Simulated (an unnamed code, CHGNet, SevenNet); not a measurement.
# WO3 (P4/nmm, No. 129; high-temperature phase): properties by level of theory

```json
[
 {"level (code)": "CHGNet 0.3.0 (CHGNet)", "lattice parameter a (Å)": "5.446", "lattice parameter c (Å)": "3.903"},
 {"level (code)": "SevenNet-0 (SevenNet)", "lattice parameter a (Å)": "5.447", "lattice parameter c (Å)": "3.897"},
 {"level (code)": "SevenNet-l3i5 (SevenNet)", "lattice parameter a (Å)": "5.446", "lattice parameter c (Å)": "3.901"},
 {"level (code)": "LDA (unnamed code)", "lattice parameter a (Å)": "5.286", "lattice parameter c (Å)": "3.880"},
 {"level (code)": "PBEsol (unnamed code)", "lattice parameter a (Å)": "5.315", "lattice parameter c (Å)": "3.933"}
]
```

The unnamed code's density-functional and Hartree–Fock values are scalar-relativistic unless marked +SOC, with PAW data made under PBE.

Computed values are for the static lattice.

The unnamed code is a quantum-chemistry and plane-wave program.
